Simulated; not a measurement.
**Response to strain in GaCuSe2**

Start from GaCuSe2 in the chalcopyrite structure (space group I-42d, No. 122).

```xyz
8
Lattice="-2.7542 2.7542 5.4808 2.7542 -2.7542 5.4808 2.7542 2.7542 -5.4808" Properties=species:S:1:pos:R:3 pbc="T T T"
Ga     0.0000     0.0000     5.4808
Ga     2.7542     0.0000     2.7404
Cu     0.0000     0.0000     0.0000
Cu     0.0000     2.7542     2.7404
Se     1.4273     1.3771     6.8509
Se     4.1313     1.3269    -1.3702
Se     1.3269     1.3771     1.3702
Se    -1.3771     1.4273     4.1106
```

Cartesian axes are those of the cell as printed.

Strains are applied to the cell and any free atomic positions relax.

Method: LDA, PAW, 420 eV (scalar-relativistic without spin-orbit coupling).

Notes on the quantities. energy relative to the base: free energy F.

| case | band gap | energy relative to the base | volume per atom | electron mass |
|---|---|---|---|---|
| base | 0.17 eV | 0 meV/atom | 20.79 Å³ | – |
| uniaxial strain ε_xx = −3.00 % | ___ | +6.4 meV/atom | 20.16 Å³ | 0.047 mₑ along y, 0.038 mₑ across (at Γ) |
| uniaxial strain ε_xx = −2.25 % | 0.28 eV | +3.5 meV/atom | 20.32 Å³ | 0.043 mₑ along y, 0.036 mₑ across (at Γ) |
| uniaxial strain ε_xx = −1.50 % | 0.24 eV | +1.6 meV/atom | 20.48 Å³ | 0.035 mₑ along x, 0.040 mₑ along y, 0.032 mₑ along z (at Γ) |
| uniaxial strain ε_xx = −0.75 % | 0.21 eV | ___ | 20.63 Å³ | – |

**Question.** Fill in the withheld entries from the trend.

**Answer.** 
- uniaxial strain ε_xx = −3.00 %, band gap: 0.31 eV
- uniaxial strain ε_xx = −0.75 %, energy relative to the base: +0.4 meV/atom

Masses are band curvatures over ±0.01 Å⁻¹ around the edge. Stability against distortions was not tested. The final runs are not spin-polarised. The zero or small gap of GaCuSe2 can change with the level of theory.
